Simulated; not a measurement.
## A slab of composition Si4Br (10 atoms a cell, 14.7 Å from the lowest to the highest atom), built from the crystal Si of space group 227, at the in-plane lattice given

The numbers are results of r2SCAN, at the PBE geometry (plane waves to 500 eV, PAW), not measurements.

Slab: 10 atoms; k 6x6x1, smearing 0.025 eV, dipole-corrected; single point; on the structure that PBE left; no spin, no spin-orbit, no U.

End structure:

```xyz
10
Lattice="3.8396 0.0000 0.0000 1.9198 3.3252 0.0000 0.0000 0.0000 32.5000" Properties=species:S:1:pos:R:3 pbc="T T T"
Si     1.9198     1.1084    10.1949
Si     3.8396     2.2168    10.9750
Si     3.8396     2.2168    13.3425
Si     0.0000     0.0000    14.1423
Si     0.0000     0.0000    16.5065
Si     1.9198     1.1084    17.3063
Si     1.9198     1.1084    19.6738
Si     3.8396     2.2168    20.4539
Br     1.9198     1.1084     7.9535
Br     3.8396     2.2168    22.6953
```

- gap of the slab on its k-mesh = 1.04 eV
- highest filled level below the top vacuum level = 5.52 eV
- cost = roughly 30 core-seconds
